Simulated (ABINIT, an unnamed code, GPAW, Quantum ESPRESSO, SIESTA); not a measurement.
# Code comparison for RuAl (P1, 2 atoms in the cell)

Self-consistent single point.

```
CELL_PARAMETERS angstrom
      2.99000     0.00000     0.00000
      0.00000     2.99000     0.00000
      0.00000     0.00000     2.99000
ATOMIC_POSITIONS crystal
  Al 0.49754 0.49206 0.49458
  Ru 0.00246 0.00794 0.00542
```

Shared settings, as the unnamed code writes them: kpoints.mp_grid.grid = 5 5 5; scf.occupations.method = gaussian; scf.occupations.width = 0.05 eV. Potentials and cutoffs stand in the table.

| code | model | pressure (GPa) | largest force (eV/Å) | cutoff |
|---|---|---|---|---|
| Quantum ESPRESSO | PBE, SSSP 1.1.2 efficiency (PBE) pseudopotentials | 3.45 | 0.465 | 60 Ry |
| SIESTA | GGA PBE, numerical atomic orbitals DZP, PseudoDojo PBE standard norm-conserving potentials (rewritten from UPF to PSML) | 4.68 | 0.529 | grid 300 Ry |
| ABINIT | PBE, PAW (JTH v2.0 PBE PAW) | 3.90 | 0.468 | 21 Ha |
| GPAW | PBE, GPAW PAW datasets PBE (gpaw-data 1.0.1) | 4.47 | 0.475 | 600 eV |
| unnamed code | PBE, default PAW files | 3.72 | 0.467 | default |

On the unnamed code's run: spin polarisation is off.

The spread over the programs that give each value: pressure within 1.23 GPa; largest force within 0.064 eV/Å.

SIESTA uses small atom-centred bases, whose incompleteness enters pressures, forces and empty levels differently from a plane-wave cutoff. The unnamed code's pressure is given at a fixed set of plane waves, as the other plane-wave codes print theirs; with its correction for the finite basis it is 3.79 GPa.

On the base mesh (7 7 7) the same programs gave: the unnamed code pressure 3.07 GPa; Quantum ESPRESSO pressure 2.80 GPa; ABINIT pressure 3.24 GPa; GPAW pressure 3.83 GPa; SIESTA pressure 3.95 GPa.

The values differ from the base mesh's, so the mesh still matters here: the table compares the programs at equal settings.

The starting cell has typed, rounded lattice constants, without a prior relaxation at this level. Its atoms were displaced at random from the sites of space group no. 221.

Left out of this page: CP2K (on another mesh); Elk (not drawn, or without a comparable value).

Keys are those of the unnamed code.
